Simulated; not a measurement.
TiNi: uniaxial stress, 0.5 GPa tension along z

Consider TiNi in the CsCl type structure (space group Pm-3m, No. 221; a = 2.972 Å; not spin-polarised; a cell from a computed database, its experimental status unchecked; relaxed with 0.1 eV smearing). Axes: x, y, z lie along the cube axes.

Now apply this change: uniaxial stress, 0.5 GPa tension along z, with the cell and atoms free to relax against it.

The values are results of Kohn–Sham DFT with the PBEsol functional, run with PAW and 420 eV plane waves, scalar-relativistic without spin-orbit coupling, not measurements. Γ-centred 19×19×19 mesh, Fermi–Dirac width 0.1 eV.

Volume per atom: 13.13 Å³ (base 13.12 Å³)
Shortest interatomic distance: 2.574 Å (base 2.573 Å)
Energy relative to the base (free energy F): +0.2 meV/atom
Band gap: zero (base zero)
Strain response (xx, yy, zz): (−0.57, −0.57, +1.24) %

Final structure:

```xyz
2
Lattice="2.9546 0.0000 0.0000 0.0000 2.9546 0.0000 0.0000 0.0000 3.0083" Properties=species:S:1:pos:R:3 pbc="T T T"
Ti     1.4773     1.4773     1.5042
Ni     0.0000     0.0000     0.0000
```

The CsCl type is TiNi's high-temperature phase (austenite), which turns into martensite on cooling. The two-atom cell leaves no room for the atomic shuffles of that change, so the strains are those of the held austenite. Stability under load was not tested beyond the relaxation. Starting moments died away, wholly or in part, for the base; another magnetic solution may exist. All final runs are without spin polarisation.
